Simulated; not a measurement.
A 95-atom cell of Y on the Hf site + O vacancy in monoclinic HfO2, charge +1, off equilibrium (a step of a relaxation). Level of theory: PBE, PAW (plane waves to 420 eV). 2×2×2 shifted k-points, no spin polarisation. The relaxation began from host sites, with small random moves.

```
95
Lattice="10.323 0.000 0.003 0.000 10.424 0.000 -1.800 0.000 10.552" Properties=species:S:1:pos:R:3 pbc="T T T"
Y      1.248     0.128     1.204
Hf     0.794     2.403     3.716
Hf     3.444     2.834     1.535
Hf     3.042     4.993     4.173
O     -0.421     0.934     4.503
O      0.007     1.770     1.822
O      1.452     3.881     5.157
O      1.886     3.957     2.507
O      2.425     1.309     2.800
O      2.618     1.377    -0.044
O      4.229     3.514     3.416
O      4.682     4.314     0.805
Hf     0.353     0.203     6.360
Hf     0.060     2.546     8.916
Hf     2.628     2.814     6.778
Hf     2.145     5.026     9.476
O     -0.921     1.576     7.309
O      0.556     3.928    10.432
O      1.003     3.947     7.779
O      1.529     1.271     7.989
O      1.927     1.343     5.388
O      3.320     3.502     8.706
O      3.809     4.310     6.065
Hf     1.235     5.461     1.107
Hf     0.803     7.599     3.745
Hf     3.504     8.026     1.553
Hf     3.048    10.201     4.185
O     -0.430     6.118     4.487
O      0.056     6.967     1.828
O      1.442     9.092     5.169
O      1.959     9.069     2.611
O      2.380     6.462     2.764
O      2.829     6.558     0.126
O      4.279     8.723     3.443
O      4.649     9.563     0.810
Hf     0.338     5.463     6.351
Hf    -0.127     7.607     9.012
Hf     2.579     8.041     6.806
Hf     2.120    10.176     9.426
O     -1.325     6.119     9.741
O     -0.871     6.936     7.109
O      0.582     9.044    10.400
O      0.984     9.157     7.784
O      1.462     6.470     8.030
O      1.931     6.561     5.395
O      3.317     8.694     8.707
O      3.790     9.530     6.077
Hf     6.366     0.240     1.120
Hf     5.947     2.405     3.737
Hf     8.638     2.846     1.554
Hf     8.185     4.983     4.194
O      4.767     0.901     4.481
O      5.163     1.720     1.828
O      6.609     3.867     5.178
O      7.043     3.957     2.538
O      7.515     1.281     2.761
O      8.003     1.304     0.104
O      9.385     3.519     3.454
O      9.825     4.355     0.830
Hf     5.505     0.223     6.345
Hf     5.033     2.386     9.026
Hf     7.747     2.798     6.848
Hf     7.292     4.976     9.476
O      3.827     0.906     9.761
O      4.335     1.722     7.108
O      5.698     3.859    10.438
O      6.193     3.923     7.809
O      6.636     1.223     8.065
O      7.108     1.347     5.417
O      8.506     3.404     8.819
O      8.969     4.273     6.123
Hf     6.410     5.426     1.121
Hf     5.968     7.595     3.740
Hf     8.638     8.035     1.534
Hf     8.200    10.219     4.162
O      4.768     6.106     4.482
O      5.221     6.923     1.844
O      6.626     9.093     5.153
O      7.068     9.163     2.501
O      7.562     6.477     2.766
O      7.987     6.543     0.120
O      9.434     8.766     3.383
O      9.752     9.536     0.635
Hf     5.524     5.426     6.372
Hf     5.016     7.540     8.989
Hf     7.755     8.049     6.793
Hf     7.037    10.080     9.414
O      3.850     6.090     9.766
O      4.283     6.897     7.109
O      5.590     9.043    10.401
O      6.106     9.110     7.772
O      6.643     6.463     8.043
O      7.102     6.556     5.408
O      8.515     8.822     8.685
O      8.962     9.515     6.039
```

Task: Which atoms (counted from 1) feel the largest forces, and how much energy is released by the end of this relaxation?

Result: 
| atom | Fx | Fy | Fz | size (eV/Å) |
|---|---|---|---|---|
| O6 | -0.19 | 0.31 | 0.10 | 0.38 |
| Hf14 | -0.28 | 0.05 | -0.19 | 0.35 |
| O83 | -0.32 | -0.09 | -0.10 | 0.34 |
| Hf50 | 0.21 | -0.26 | 0.00 | 0.34 |
Relaxation lowers the energy by 0.055 eV.
